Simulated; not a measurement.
```xyz
5
Lattice="15.5000 0.0000 0.0000 0.0000 15.5000 0.0000 0.0000 0.0000 3.8455" Properties=species:S:1:pos:R:3 pbc="T T T"
Na     5.7627     5.7627     1.9228
Na     5.7627     9.7373     1.9228
Na     7.7500     7.7500     0.0000
Na     9.7373     5.7627     1.9228
Na     9.7373     9.7373     1.9228
```

These are PBE (plane waves to 420 eV, PAW) values and carry that method's errors. Mesh 1×1×16. No spin polarisation. It repeats along c; a and b span vacuum. A model structure. It keeps the symmetry and period of its start, so it need not be a minimum against all distortions.

**Question.** Say what this body is, and give its properties.

**Answer.** Bare Na wire along [100], 5 atoms a period. An idealised model, cut from the bulk lattice.
- largest distance between nuclei across the axis = 5.62 Å
- energy over the bulk Na = +316 meV/atom
- PBE gap = none (under 0.01 eV)
- crossings of the Fermi level between Γ and the zone edge (49 points) = 3, each for both spins (ideal conductance 3 × 2e²/h)
- work function (PBE) = 2.45 eV
